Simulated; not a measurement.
Thickness series in InSe

Consider InSe (space group P-6m2, No. 187; a = 4.0364 Å, c = 16.6110 Å; a cell from a computed database, its experimental status unchecked; layered, stacked along the Cartesian z axis).

Free-standing slabs (2 atom(s) a layer) normal to the stacking axis with 15 Å of vacuum; in-plane cell relaxed.

Levels (PAW, earlier PAW set): PBE-D3(BJ) (420 eV, no spin-orbit coupling); r2SCAN+rVV10 (500 eV, scalar-relativistic without spin-orbit coupling).

The base cell above is that of PBE-D3(BJ); each level relaxes its own structures.

| case | thickness between the outermost nuclei, PBE-D3(BJ) | thickness between the outermost nuclei, r2SCAN+rVV10 |
|---|---|---|
| 1 layer | 1.23 Å | [?] |
| 2 layers | 5.39 Å | 13.78 Å |
| 3 layers | 9.48 Å | 22.17 Å |
| 4 layers | 13.69 Å | [?] |

Task: Complete the table.

Result: 
- 1 layer, thickness between the outermost nuclei, r2SCAN+rVV10: 5.34 Å
- 4 layers, thickness between the outermost nuclei, r2SCAN+rVV10: 30.59 Å

PBE-D3(BJ) lies below r2SCAN+rVV10 in every row, by 4.11 Å to 16.90 Å. They put the cases in the same order.

Stability against distortions was not tested. The final runs are not spin-polarised.
